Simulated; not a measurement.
# A computed series for Cr2GaC: pressure series

The parent structure is Cr2GaC (space group P6_3/mmc, No. 194; a = 2.832 Å, c = 12.383 Å; non-magnetic; a cell from a computed database, its experimental status unchecked).

Cell and atoms are relaxed at each pressure.

Method: plane-wave PAW DFT at the PBEsol level (unnamed code 420 eV), without spin-orbit coupling.

Notes on the quantities. enthalpy: H = E + PV relative to the base's energy.

| case | enthalpy | volume per atom |
|---|---|---|
| base | – | 10.75 Å³ |
| pressure −2 GPa | -0.13 eV/atom | 10.86 Å³ |
| pressure −1 GPa | -0.07 eV/atom | 10.80 Å³ |
| pressure 0.3 GPa | +0.02 eV/atom | 10.73 Å³ |
| pressure 0.7 GPa | +0.05 eV/atom | 10.71 Å³ |
| pressure 1.5 GPa | +0.10 eV/atom | 10.67 Å³ |
| pressure 3 GPa | +0.20 eV/atom | 10.59 Å³ |
| pressure 5 GPa | +0.33 eV/atom | … |
| pressure 7.5 GPa | +0.49 eV/atom | … |
| pressure 10 GPa | +0.66 eV/atom | … |

Task: Fill in the withheld entries from the trend.

Result: 
- pressure 5 GPa, volume per atom: 10.50 Å³
- pressure 7.5 GPa, volume per atom: 10.39 Å³
- pressure 10 GPa, volume per atom: 10.28 Å³

Load acts through the strain it causes; cell and atoms are relaxed under it. No phonon test of stability was made. No other phases were tried under pressure. Seeded moments were not kept for the base. All final runs are without spin polarisation. Cr2GaC has a high density of states at the Fermi level and may be magnetic at this level.
